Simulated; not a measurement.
**By hand: surface energy of the HfO2(1 1 -1) slab, the mean of its two faces**

We look at the surface energy of the HfO2(1 1 -1) slab, the mean of its two faces. Reaction: 16 HfO2 (P2₁/c) → cell A.

A: a slab of HfO2 (P2₁/c) cut along (1 1 -1), 48 atoms, oblique cell of 7.33 × 6.78 Å (44.6 Å²), symmetry P-1 within 0.02 Å, 12.0 Å thick under 16 Å of vacuum, in-plane vectors held at the crystal's; planes from bottom to top: O | Hf4O4 | O3 | Hf4O8 × 2 | O3 | Hf4O4 | O; all atoms within 0.5 Å of the crystal's sites, in a cell too small to show a reconstruction; spin state with PBE: run without spin.

Setting: static, neutral cells (PAW) whose structures rest at the PBE level. The program runs with its default PAW set. Other levels take these structures. The lattices are those relaxed with PBE, so at other levels the solids can be strained. Larger cells are relaxed from a start prepared with the learned potential CHGNet, on a coarser mesh till forces fall under 0.03 eV/Å, which some starts already meet. A dispersion term (D3(BJ), or D4 for r2SCAN) was computed beside these levels and is taken off wherever the name lacks it. The PAW files were made for PBE and serve at the other functionals too. Space groups of crystals are read within 0.01 Å. The runs are scalar-relativistic, without spin-orbit coupling.

Total energies of the cells in eV, at zero smearing width. They compare only within one column; the weights balance every element.

```json
[
 {"cell": "A: HfO2(1 1 -1) slab", "atoms": "48", "weight": "+1", "r2SCAN": "-270015.54533"},
 {"cell": "HfO2 (P2₁/c)", "atoms": "12", "weight": "−4", "r2SCAN": "-67505.67804"}
]
```

r2SCAN: (-270015.54533) − 4 × (-67505.67804) = 7.1668 eV; dividing by 2 × 44.625 Å² and converting at 16.022 J/m² per eV/Å² gives 1.29 J/m².
